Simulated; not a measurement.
O on the 1x1 (0001) surface of W2C (cut with top plane 3 W), one in a 1x1 cell, energies for each (23.8 Å²). Energies are against ½ O2(g), without zero-point or thermal terms; each row is named by its start.

Host crystal: W2C, a metal or without a clear band gap (PBE).

These are PBE (plane waves to 420 eV, PAW) values and carry that method's errors.

Model: 18-atom slab, 7.0 Å thick at the start under the adsorbate (thin: gaps and levels are the slab's own), 6x6x1 mesh, Fermi-Dirac 0.1 eV, dipole correction, 8 atoms held, the rest relaxed; each run with such symmetry as its start has; spin where the adsorbate may keep a moment, no spin-orbit, no U, no dispersion correction.

A negative adsorption energy means that the adsorbate is more stable on the surface than in its reference. Starts that drift may end in the same place. Heights count from the host atoms within 0.3 Å of the top one.

```
starting site                       E_ads (eV)  height (Å)  nearest host atom (Å)  bonded to  Δ work function (eV)  lateral drift (Å)  moment (μB)
----------------------------------  ----------  ----------  ---------------------  ---------  --------------------  -----------------  -----------
top W                                    -3.12        1.72                 W 1.72          W                  1.00                0.0          0.0
over C at depth 1.1 Å                    -3.53        1.26                 W 2.10        3 W                  0.09                0.0            –
hollow W-W-W over W at depth 2.3 Å       -4.00        1.14                 W 2.05        3 W                 -0.14                0.0            –
hollow W-W-W over C at depth 3.5 Å       -4.74        1.14                 W 2.04        3 W                 -0.16                0.0            –
bridge W-W (span 2.9 Å)                  -4.74        1.14                 W 2.04        3 W                 -0.16                0.8            –
```
